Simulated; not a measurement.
YN (Fm-3m): ε∞ = 9.584, static ε₀ = 77.44, effective LO energy 68.4 meV, electron mass 0.216 mₑ (band masses from the program with r2SCAN, rigid bands, cell and atoms relaxed with PBEsol; dielectric constants and zone-centre modes from the program with r2SCAN on its own relaxed cell).

Q: Work out the Fröhlich coupling α = (1/ε∞ − 1/ε₀) √(m Ry/ħω_LO) and what it means for transport at 300 K.

A: 1/ε∞ − 1/ε₀ = 0.0914 and √(m × 13.606 eV/ħω) = 6.55, so α = 0.599; in weak coupling the polaron mass is about m(1 + α/6). By the iterated Boltzmann equation for weak coupling, the polar-phonon-limited mobility is 860 cm²/(V·s) at 300 K (3800 at 200 K, 390 at 400 K).

Model: isotropic Fröhlich coupling of one parabolic band to one effective longitudinal optical (LO) phonon, from the dielectric constants and phonon modes at the zone centre, chosen so that α equals the sum over the polar modes. Acoustic, nonpolar, intervalley and impurity scattering are left out, and they lower the mobility further; with several valleys or bands the averaged mass is a rough stand-in. Semilocal functionals tend to overestimate ε∞, which makes α low and the mobility high.
